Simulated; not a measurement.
Antipolar orthorhombic HfO2 with Y and Nb, 48 sites, space group P1.

```xyz
48
Lattice="10.2323 -0.0191 -0.0068 -0.0189 10.1136 -0.0056 -0.0035 -0.0029 5.2763" Properties=species:S:1:pos:R:3 pbc="T T T"
Y      3.8831     1.2016     2.5152
Hf     8.9631     1.1652     2.4291
Hf     1.2604     8.9397     2.8442
Hf     6.3481     8.9207     2.8220
Hf     3.8007     8.9323     5.1365
Hf     8.9134     8.9228     5.0681
Nb     1.2941     1.1756     0.1913
Hf     6.4289     1.1286     0.1849
Hf     1.3060     3.9094     2.8085
Hf     6.3979     3.8732     2.8198
Hf     3.8039     6.2171     2.4581
Hf     8.9137     6.2051     2.4422
Hf     1.2399     6.2477     0.1913
Hf     6.3577     6.2160     0.1866
Hf     3.8161     3.9043     5.0615
Hf     8.9448     3.8746     5.0866
O      5.0884     4.8152     1.3824
O     10.1964     4.8014     1.3569
O     -0.0043     5.2363     3.9025
O      5.1112     5.2745     3.9078
O      2.5339     5.3447     4.0270
O      7.6698     5.2574     4.0093
O      2.5109     4.8400     1.2437
O      7.6489     4.8114     1.2384
O      2.4686     0.2230     4.0235
O      7.6831     0.1997     3.8700
O      2.5000     9.8604     1.3637
O      7.7040     9.8564     1.3638
O      0.0213     9.9409     1.2194
O      5.1602     9.8265     1.2672
O      5.1460     0.1215     4.0911
O     10.2314     0.2326     4.0248
O      3.1492     3.0955     3.2706
O      8.3247     2.9110     3.2969
O      1.9077     7.1922     1.9613
O      7.0296     7.1587     1.9739
O      4.4717     7.1705     0.6797
O      9.5780     7.1820     0.6680
O      0.6418     2.8083     4.6083
O      5.6741     2.8498     4.5361
O      0.6758     2.1161     1.9326
O      5.8738     2.1591     1.8821
O      4.4473     7.9568     3.3198
O      9.5966     7.9653     3.2887
O      1.8982     7.9631     4.5918
O      7.0520     7.9428     4.6012
O      3.0259     2.1418     0.5413
O      8.3498     2.1078     0.6443
```

Computed with PBE (plane waves to 420 eV, PAW). Scalar-relativistic, without spin–orbit coupling; the runs are not spin-polarised; PBE gaps are too small against experiment. Its k-point mesh 2×2×4, Fermi–Dirac width 0.01 eV.

Question: List the levels next to the gap at Γ of this cell's own (folded) zone, from the top of the valence band (the table ends after a fixed count of bands, which can cut a degenerate set).

Answer: 
```
band  E − E_v (eV)
----  ------------
v4          -0.139
v3          -0.115
v2          -0.020
v1           0.000
c1           3.056
c2           3.146
c3           4.339
c4           4.389
```
